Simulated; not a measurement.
Surface: beta-cristobalite SiO2(100) with geminal silanols, 2x2 cell, lowest Si atoms H-capped and held; cell 10.3 x 10.3 Å; in-plane lattice constant set by hand; about 5 Å thick over the host's atoms, 20 atoms held. Level of theory: PBE-D3(BJ) (plane waves to 420 eV, PAW). k mesh 1 x 1 x 1. The slab states were run without spin polarisation. Results hold for this slab, coverage and mesh. Electronic energies at 0 K: ends relaxed, saddle points by climbing-image NEB or a search from the band's top, no zero-point energy. The ends were relaxed from one prepared geometry each.

The reaction: H2O attacks the fragment of TMG (twice exchanged) and alkane forms, starting from the surface left by an earlier step (the surface fragment of TMG exchanges a second ligand with a neighbouring O-H group), after CH4 has left.

Top of the path, atoms near the reaction:

```
atom    x (Å)  y (Å)   z (Å)
------  -----  -----  ------
O(40)   1.980  4.981   5.995
O(44)   3.969  0.732   6.634
O(50)   4.757  5.748   7.002
Ga(a0)  3.237  4.774   7.273
C(a5)   2.347  4.972   9.231
H(a6)   2.293  4.385  10.164
H(a7)   2.917  5.868   9.515
H(a8)   1.316  5.224   8.957
O(c0)   3.680  3.089   8.013
H(c1)   2.906  3.766   8.799
H(c2)   3.642  2.211   7.561
```

A partial Hessian moves only the atoms 40, 50, a0, a5, a6, a7, c0, c1; the rest stay at rest.

### Question
What modes does it give at the top, and is this a first-order saddle within these atoms?

### Answer
1286i, 117, 143, 188, 189, 223, 260, 286, 387, 448, 471, 540, 603, 774, 836, 924, 934, 969, 995, 1246, 1334, 1686, 2975, 3027 cm^-1. One clearly imaginary mode, so it is.

### Question
At the start the same atoms give 79, 118, 129, 152, 207, 234, 269, 330, 393, 446, 559, 597, 665, 779, 824, 879, 917, 1007, 1093, 1208, 1376, 3017, 3072, 3596 cm^-1. What is the zero-point correction to the barrier, and the harmonic (Vineyard) prefactor?

### Answer
Zero-point correction -0.15 eV, half the sum of the real modes at the top less that at the start, which turns the barrier of 1.60 eV into 1.45 eV. Prefactor about 8e+12 per second, the product of the start's frequencies over that of the top's real ones, within this small set of atoms; it goes with the uncorrected barrier, not with the corrected one.

Here TMG is trimethylgallium. The cristobalite slab is an idealised model of a hydroxylated silica surface, not a relaxed bulk phase.
